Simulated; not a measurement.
(MgTe)8/(CdTe)2 wurtzite (10-10) superlattice on CdTe (MgTe and CdTe held in this type, which need not be the stable form), space group Pmc2_1.

```
CELL_PARAMETERS angstrom
      4.67520     0.00000     0.00000
      0.00000     7.66540     0.00000
      0.00000     0.00000    39.45401
ATOMIC_POSITIONS crystal
  Mg 0.00000 0.00166 0.00046
  Te 0.00000 0.37276 0.00164
  Mg 0.50000 0.50157 0.03355
  Te 0.50000 0.87308 0.03250
  Mg 0.50000 0.00103 0.09964
  Te 0.50000 0.37339 0.10073
  Mg 0.00000 0.50117 0.13300
  Te 0.00000 0.87344 0.13191
  Mg 0.00000 0.00143 0.19903
  Te 0.00000 0.37373 0.20015
  Mg 0.50000 0.50150 0.23238
  Te 0.50000 0.87380 0.23129
  Mg 0.50000 0.00160 0.29842
  Te 0.50000 0.37390 0.29952
  Mg 0.00000 0.50162 0.33176
  Te 0.00000 0.87393 0.33067
  Mg 0.00000 0.00162 0.39780
  Te 0.00000 0.37393 0.39889
  Mg 0.50000 0.50160 0.43114
  Te 0.50000 0.87390 0.43005
  Mg 0.50000 0.00150 0.49718
  Te 0.50000 0.37380 0.49828
  Mg 0.00000 0.50143 0.53053
  Te 0.00000 0.87373 0.52942
  Mg 0.00000 0.00117 0.59657
  Te 0.00000 0.37344 0.59765
  Mg 0.50000 0.50103 0.62993
  Te 0.50000 0.87339 0.62883
  Mg 0.50000 0.00157 0.69601
  Te 0.50000 0.37308 0.69706
  Mg 0.00000 0.50166 0.72911
  Te 0.00000 0.87276 0.72792
  Cd 0.00000 0.00256 0.79625
  Te 0.00000 0.37788 0.79636
  Cd 0.50000 0.50257 0.83071
  Te 0.50000 0.87735 0.83048
  Cd 0.50000 0.00257 0.89886
  Te 0.50000 0.37735 0.89909
  Cd 0.00000 0.50256 0.93331
  Te 0.00000 0.87788 0.93320
```

The numbers are results of PBE (plane waves to 420 eV, PAW), not measurements. Spin–orbit coupling is left out; with elements this heavy it can move edges by tenths of an eV. Its k-point mesh 5×3×1, Fermi–Dirac width 0.01 eV.

List the levels next to the gap at Γ of this cell's own (folded) zone, from the top of the valence band (the table ends after a fixed count of bands, which can cut a degenerate set).


| band | E − E_v (eV) |
|---|---|
| v4 | -0.297 |
| v3 | -0.166 |
| v2 | -0.084 |
| v1 | 0.000 |
| c1 | 1.408 |
| c2 | 2.087 |
| c3 | 2.158 |
| c4 | 2.256 |
